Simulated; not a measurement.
H on the 1x1 (101) surface of anatase TiO2 (cut with top plane O), one in a 2x1 cell, started at the site 'top O'

All values below come from r2SCAN, at the PBE geometry and the start's symmetry (plane waves to 500 eV, PAW).

Model: 37-atom slab, 9.4 Å thick at the start under the adsorbate (thin: gaps and levels are the slab's own), 3x4x1 mesh, Fermi-Dirac 0.01 eV, dipole correction, single point; no symmetry held, on the structure that PBE left; spin-polarised, ending with about 0.5 μB a cell, a value that depends on the mesh; orders that need a larger cell were not tried, no spin-orbit, no U, no dispersion correction. The slab shows no gap on its mesh. The program's check for a lower electronic state was not made.

- adsorption energy against ½ H2(g) at the same level = 245 meV
- change of the step from the bottom to the top vacuum level, against the clean slab = -1.02 eV
- height of the binding atom over the mean of the host atoms within 0.3 Å of the top one = 0.502 Å
- nearest host atoms of the binding atom = O at 0.97 Å, Ti at 2.55 Å, O at 2.57 Å
- note = the adsorbate left its starting site by 1.0 Å

A negative adsorption energy means that the adsorbate is more stable on the surface than in its reference.
